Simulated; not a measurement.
```
CELL_PARAMETERS angstrom
      3.20705     0.00000     0.00000
     -1.60352     2.77738     0.00000
      0.00000     0.00000    24.70000
ATOMIC_POSITIONS crystal
  Ga 0.33333 0.66667 0.34164
  N  0.66667 0.33333 0.34122
  Ga 0.33333 0.66667 0.50002
  N  0.66667 0.33333 0.50002
  Ga 0.33333 0.66667 0.65834
  N  0.66667 0.33333 0.65876
```

Methods: PBE+D3(BJ) (plane waves to 420 eV, PAW); PBE+D3(BJ) with spin-orbit coupling (plane waves to 420 eV, PAW). Geometries and values that name no level are of the first. Values not marked SOC have no spin–orbit coupling; PBE gaps are too small against experiment. Its k-point mesh 12×12×1, Fermi–Dirac width 0.01 eV. A dipole correction is on.

Q: Name the layers and their stacking, and give its gap.

A: 3 layers of GaN-ML, started at parallel, no shift (facing Ga atop Ga and N atop N, which symmetry holds and which is mostly a maximum against sliding; GaN-ML a predicted or substrate-bound sheet, here free).
The step of the vacuum level across the stack (top less bottom) comes out as 0.00 eV, the PBE gap over the mesh and listed points off it comes out as 1.45 eV, indirect (lowest direct gap 1.95 eV) and the valence and conduction edges under the vacuum level of the lower face comes out as 5.13 and 3.67 eV. The PBE+SOC gap at the same geometry comes out as 1.45 eV.
